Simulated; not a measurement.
## Input and output of a self-consistent single point for CdGeAs2 (C2, 8 atoms in the cell) (unnamed code)

Level of theory: PBE (plane waves, PAW; the unnamed code).

Input as run:

Unnamed-code input:
```yaml
# CdGeAs2
crystal:
  lattice:
    - [-2.984850, 2.984850, 5.638050]
    - [2.984850, -2.984850, 5.638050]
    - [2.984850, 2.984850, -5.638050]
  atoms:
    - { symbol: Cd, position_ang: [0.000000, -0.000000, 0.049998] }
    - { symbol: Cd, position_ang: [0.000000, 2.984850, 2.819025] }
    - { symbol: Ge, position_ang: [0.000000, 0.000000, 5.638050] }
    - { symbol: Ge, position_ang: [2.984850, 0.000000, 2.819025] }
    - { symbol: As, position_ang: [1.319304, 1.492425, 7.047562] }
    - { symbol: As, position_ang: [1.492425, -1.319304, 4.228537] }
    - { symbol: As, position_ang: [1.665546, 1.492425, 1.409513] }
    - { symbol: As, position_ang: [1.492425, 4.304154, -1.409513] }
basis:
  ecutwfc: 420.0
kpoints:
  mp_grid: { grid: [3, 3, 3] }
hamiltonian:
  xc: pbe
  pseudopotentials: { kind: paw }
scf:
  occupations: { method: fermi_dirac, width: 0.01 }
output:
  forces: true
  eigenvalues: true
  stress: true
```

Log, with long lists cut:

```
WARN dft: RAYON_NUM_THREADS=1 ignored (pool sized by the plan → 1); use --threads N
Pseudopotentials: kind: paw
Pseudopotential: Cd, paw, valence charge 20
Pseudopotential: Ge, paw, valence charge 14
Pseudopotential: As, paw, valence charge 15
Crystal: 8 atoms, lattice volume = 200.925 Å³
Basis set: ecut = 420 eV, 3911 PW (Γ), exchange–correlation on 96×96×96 points (8 copies of the dense FFT grid, shifted against one another)
Bands: 77, of which v1, the nominal top of the filled ones, is band 64 counted from 1 (63 counted from 0)
Symmetry: 2 space group operations
Space group: C2 (ITA 5), of the structure as read, at distance tolerance 5.9e-5 Å
k-points: 10 of 27 (time reversal used)
Initial density: superposition of atomic densities (neutral atoms: chi_scale 0, normalization atom), corrected by the library's trained network
Initial wavefunctions: pseudopotential atomic-orbital guess
Eigensolver: davidson
Functional: x = pbe(κ = 0.804, μ = 0.2195149727645171), c = pbe(β = 0.06672455060314922)
SCF iter   1: F=—  HF=-44524.042258 eV  |F-HF|=—  |Δ(HF+E_count)|=         —  Δρ=1.29e-3  dr2=4.93e-3  ethr=1.77e-3  ⟨swp⟩=6.2  Hψ=2638  notcnv=0  defer=6
all-band conjugate gradients solve this SCF's bands
preconditioner: auto → Resta (q_TF=auto, 2.531 Å⁻¹)
SCF iter   2: F=—  HF=-44524.043388 eV  |F-HF|=—  |Δ(HF+E_count)|=   1.13e-3  Δρ=6.86e-4  dr2=1.26e-3  ethr=3.85e-6  ⟨swp⟩=2.1  Hψ=1211  notcnv=0  defer=70
SCF iter   3: F=—  HF=-44524.043299 eV  |F-HF|=—  |Δ(HF+E_count)|=   8.87e-5  Δρ=2.10e-4  dr2=1.07e-4  ethr=9.82e-7  ⟨swp⟩=2.4  Hψ=1164  notcnv=0  defer=70
SCF iter   4: F=—  HF=-44524.043298 eV  |F-HF|=—  |Δ(HF+E_count)|=   1.59e-6  Δρ=8.52e-5  dr2=1.76e-5  ethr=8.37e-8  ⟨swp⟩=2.0  Hψ=1260  notcnv=0  defer=70
SCF iter   5: F=—  HF=-44524.043338 eV  |F-HF|=—  |Δ(HF+E_count)|=   4.00e-5  Δρ=2.75e-5  dr2=2.66e-6  ethr=1.38e-8  ⟨swp⟩=2.0  Hψ=1060  notcnv=0  defer=70
SCF iter   6: F=—  HF=-44524.043340 eV  |F-HF|=—  |Δ(HF+E_count)|=   2.27e-6  Δρ=1.67e-5  dr2=4.40e-7  ethr=2.08e-9  ⟨swp⟩=2.0  Hψ=1260  notcnv=0  defer=70
SCF iter   7: F=-44524.043340 eV  HF=-44524.043340 eV  |F-HF|=7.80e-8  |Δ(HF+E_count)|=   2.50e-7  Δρ=5.29e-6  dr2=5.73e-8  ethr=7.81e-11  ⟨swp⟩=8.4  Hψ=3102  notcnv=0
SCF 1 converged in 7 iterations: F = -44524.043340 eV  dr2 = 5.73e-8
SCF converged after 7 iterations
Free energy (F): -44524.043340 eV
Harris-Foulkes:  -44524.043340 eV  (|F-HF|=7.80e-8)
Internal energy: -44524.043340 eV  (E = F + TS)
E sigma→0 (E₀):  -44524.043340 eV
Entropy (-TS):   -0.000001 eV (-0.000 meV/atom)
Fermi energy:    8.591933 eV
--- Per-component energies (eV) ---
  E_band       = -2310.579949
  E_kinetic    = 1644.962771
  E_local      = -19973.119783  (includes V_loc(G=0)·N_el)
  E_nonlocal   = -1779.539231
  E_hartree    = 9731.224618
  E_xc         = -821.759047
  E_vxc        = -889.888578  (∫ρ·V_xc dr)
  E_paw        = -19545.707720  (= ΣΔE_a)
  E_vpaw       = -775.461934  (= ΣTr[D̂ρ^β])
  E_aug_tail   = 0.000603  (compensation charges beyond the density's cutoff)
  E_ewald      = -13780.105550
  E_smearing   = -0.000001  (= −TS)
  E_closure    = 0.000000  (closes the sum)
  Σ components = -44524.043340   (vs F -44524.043340, Δ=0.00e0)
--- Forces (eV/Å), atoms counted from 1 ---
  atom   1  Cd     0.00000000     0.00000000    -0.25140722
  atom   2  Cd     0.00000000     0.00000000     0.02239765
  atom   3  Ge     0.00000000     0.00000000    -0.07276854
  atom   4  Ge     0.00000000     0.00000000     0.03477191
  atom   5  As     0.08082375    -0.06787063     0.06804782
  atom   6  As     0.06220318    -0.22609167     0.06545519
  atom   7  As    -0.08082375     0.06787063     0.06804782
  atom   8  As    -0.06220318     0.22609167     0.06545519
  max |Σ_I F_I| component: 1.78e-7 eV/Å
--- Stress (GPa, compression-positive) ---
        2.970938       0.208062       0.000000
        0.208062       2.944729       0.000000
        0.000000       0.000000       2.582682
  P = ⅓ Tr σ = 2.8328 GPa (28.328 kbar)
  The stress holds the Pulay correction. Without it, at fixed plane waves, as pw.x and ABINIT print it: P = 2.7998 GPa
--- Band table (eV; the first three rows and the last of 10) ---
  k-point 0: bands = ["-93.7068", "-93.7038", "-54.7839", "-54.7812", "-54.7585", "-54.7536", "-54.7530", "-54.7530", "-26.7058", "-26.7056", "-26.7048", "-26.7039", "-26.6734", "-26.6732", "-26.6723", "-26.6714", "-26.6419", "-26.6415", "-26.6108", [...]
  k-point 1: bands = ["-93.7068", "-93.7038", "-54.7839", "-54.7812", "-54.7585", "-54.7536", "-54.7530", "-54.7530", "-26.7057", "-26.7057", "-26.7045", "-26.7042", "-26.6733", "-26.6732", "-26.6720", "-26.6717", "-26.6418", "-26.6416", "-26.6105", [...]
  k-point 2: bands = ["-93.7068", "-93.7038", "-54.7839", "-54.7812", "-54.7585", "-54.7536", "-54.7530", "-54.7530", "-26.7058", "-26.7056", "-26.7047", "-26.7040", "-26.6733", "-26.6732", "-26.6721", "-26.6716", "-26.6419", "-26.6415", "-26.6106", [...]
  k-point 9: bands = ["-93.7068", "-93.7038", "-54.7839", "-54.7812", "-54.7585", "-54.7536", "-54.7531", "-54.7530", "-26.7058", "-26.7056", "-26.7047", "-26.7040", "-26.6733", "-26.6732", "-26.6721", "-26.6717", "-26.6419", "-26.6415", "-26.6106", [...]
```

The run converged in 7 iterations.

The starting cell has typed, rounded lattice constants, without a prior relaxation at this level. Its lattice was rescaled by up to half a per cent. One atom was moved a little off its site on purpose. The unnamed code's pressure includes its estimate of the finite-basis (Pulay) stress. Another mesh or the band path of this cell gives a smaller gap, so this value is not converged in the mesh.
